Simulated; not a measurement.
# Contacts to SiC-3C (110, CSi face)

Plane-wave PAW runs of the program at PBE, 420 eV, without spin–orbit coupling and spin-polarised for magnetic metals alone: periodic stacks cut from bulk faces, the metal strained to the host, one local minimum each, barriers from the potential line-up. The mean strain hides large opposite strains along the two in-plane directions in WSi2 (as fractions, -0.041 and 0.030) and Ta (-0.048 and 0.046).

| metal face | host face | atoms; faces of host | metal; metal's mean in-plane strain (%) | hole barrier (eV) | electron barrier (eV) |
|---|---|---|---|---|
| (1) TiN-rs (110) | SiC-3C (110) | 32; CSi/CSi | NTi/NTi; +3.1 | 1.17 | 0.20 |
| (2) WSi2 (101) | SiC-3C (110) | 60; CSi/CSi | W/W; -0.5 | [?] | [?] |
| (3) Ni (110) | SiC-3C (110) | 64; CSi/CSi | Ni/Ni; +1.6 | 0.81 | 0.56 |
| (4) Ta (110) | SiC-3C (110) | 108; CSi/CSi | Ta/Ta; -0.1 | [?] | [?] |

Problem. Fill in the missing entries.

Solution. 
- (2) WSi2 (101), hole barrier (eV): 1.01
- (2) WSi2 (101), electron barrier (eV): 0.37
- (4) Ta (110), hole barrier (eV): 1.14
- (4) Ta (110), electron barrier (eV): 0.23
